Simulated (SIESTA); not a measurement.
A relaxation of the atoms of CsCl (P4mm, 2 atoms in the cell) with SIESTA.

Method of the run: GGA PBE, numerical atomic orbitals DZP, PseudoDojo PBE standard norm-conserving potentials (rewritten from UPF to PSML) (SIESTA).

The change in words: one atom moved by 0.15 angstrom; MD.TypeOfRun: default → CG; MD.Steps: default → 40; MD.MaxForceTol: default → 0.002 eV/Ang. Reference geometry:
```
CELL_PARAMETERS angstrom
      4.14060     0.00000     0.00000
      0.00000     4.14060     0.00000
      0.00000     0.00000     4.14060
ATOMIC_POSITIONS crystal
  Cs 0.00000 0.00000 0.00000
  Cl 0.50000 0.50000 0.50000
```

Reference input (self-consistent single point, DFT, GGA PBE, numerical atomic orbitals DZP, PseudoDojo PBE standard norm-conserving potentials (rewritten from UPF to PSML)): XC.functional = GGA; XC.authors = PBE; potentials = PseudoDojo PBE standard; PAO.BasisSize = DZP; PAO.EnergyShift = 0.01 Ry; MeshCutoff = 300 Ry; kgrid.MonkhorstPack = 6 6 6; OccupationFunction = FD; ElectronicTemperature = 232.09 K; MaxSCFIterations = 150; SCF.Mixer.Method = Pulay; SCF.Mixer.Weight = 0.1. This run's input differs from it in these lines:

```diff
@@ -18,3 +18,3 @@
 %block AtomicCoordinatesAndAtomicSpecies
-     0.000000000    0.000000000    0.000000000  1
+     0.000000000    0.000000000    0.150001516  1
      2.070300000    2.070300000    2.070300000  2
@@ -41,2 +41,5 @@
 Diag.ParallelOverK           true
+MD.TypeOfRun                 CG
+MD.Steps                     40
+MD.MaxForceTol               0.002 eV/Ang
 WriteForces                  true
```

Output, abridged:

```
        iscf     Eharris(eV)        E_KS(eV)     FreeEng(eV)     dDmax    Ef(eV) dHmax(eV)
   scf:    1    -1084.378932    -1084.171736    -1084.171736  0.295147 -5.605044  2.950903
   scf:    2    -1084.397144    -1084.287164    -1084.287164  0.025309 -5.857069  2.356997
   scf:    3    -1084.634846    -1084.512978    -1084.512978  0.135028 -3.059198  0.452534
   scf:    4    -1084.477728    -1084.502943    -1084.502943  0.071103 -3.484581  0.787650
   scf:    5    -1084.530563    -1084.519835    -1084.519835  0.037927 -3.453109  0.128650
   scf:    6    -1084.520542    -1084.520269    -1084.520269  0.007766 -3.439528  0.020635
   scf:    7    -1084.520242    -1084.520258    -1084.520258  0.001815 -3.420705  0.032531
   scf:    8    -1084.520301    -1084.520286    -1084.520286  0.001873 -3.421797  0.002025
   scf:    9    -1084.520286    -1084.520286    -1084.520286  0.000277 -3.421949  0.002620
   scf:   10    -1084.520286    -1084.520286    -1084.520286  0.000240 -3.420125  0.000144
mix: Pulay -- inversion failed, > SVD [rank/size] 4 / 7
   scf:   11    -1084.520286    -1084.520286    -1084.520286  0.000016 -3.420012  0.000006
mix: Pulay -- inversion failed, > SVD [rank/size] 4 / 7
   scf:   12    -1084.520286    -1084.520286    -1084.520286  0.000000 -3.420013  0.000004
SCF Convergence by DM+H criterion
max |DM_out - DM_in|         :     0.0000001756
max |H_out - H_in|      (eV) :     0.0000042898
SCF cycle converged after 12 iterations

Using DM_out to compute the final energy and forces

siesta: E_KS(eV) =            -1084.5203

siesta: E_KS - E_eggbox =     -1084.5203

siesta: Atomic forces (eV/Ang):
     1   -0.000000   -0.000000   -0.160180
     2   -0.000000    0.000000    0.160279
   Tot   -0.000000   -0.000000    0.000099
   Max    0.160279
   Res    0.092509    sqrt( Sum f_i^2 / 3N )
   Max    0.160279    constrained

Stress tensor Voigt[x,y,z,yz,xz,xy] (kbar):      -10.36      -10.36       -9.60       -0.00       -0.00        0.00
(Free)E + p*V (eV/cell)    -1084.0724
Target enthalpy (eV/cell)    -1084.5203

                        Begin CG opt. move =      1

   [... lines left out ...]
outcell: Cell volume (Ang**3)        :     70.9888
        iscf     Eharris(eV)        E_KS(eV)     FreeEng(eV)     dDmax    Ef(eV) dHmax(eV)
siesta: FreeEng =     -1084.532251
   [... lines left out ...]
siesta:    -0.005503   -0.000000    0.000000
siesta:    -0.000000   -0.005503    0.000000
siesta:     0.000000    0.000000   -0.005501

siesta: Cell volume =         70.988800 Ang**3

siesta: Pressure (static):
siesta:                Solid            Molecule  Units
siesta:           0.00005993          0.00005988  Ry/Bohr**3
siesta:           0.00550222          0.00549794  eV/Ang**3
siesta:           8.81553593          8.80867457  kBar
```

The run converged. 

Summary of the result:
- Free energy E − TS: -1084.5323 eV
- Top of the valence band (on the code's own zero): -6.65 eV
- Gap on the k-point mesh: 4.85 eV
- Pressure: 0.88 GPa
- Relaxation steps: 2

The starting cell has typed, rounded lattice constants, without a prior relaxation at this level. Its lattice was rescaled by up to half a per cent. For this run, on top of that: one atom moved by 0.15 angstrom. Values carry the incompleteness of an atom-centred basis. The basis of the alkali or alkaline-earth atoms may lack their empty d shell, which can raise the gap.
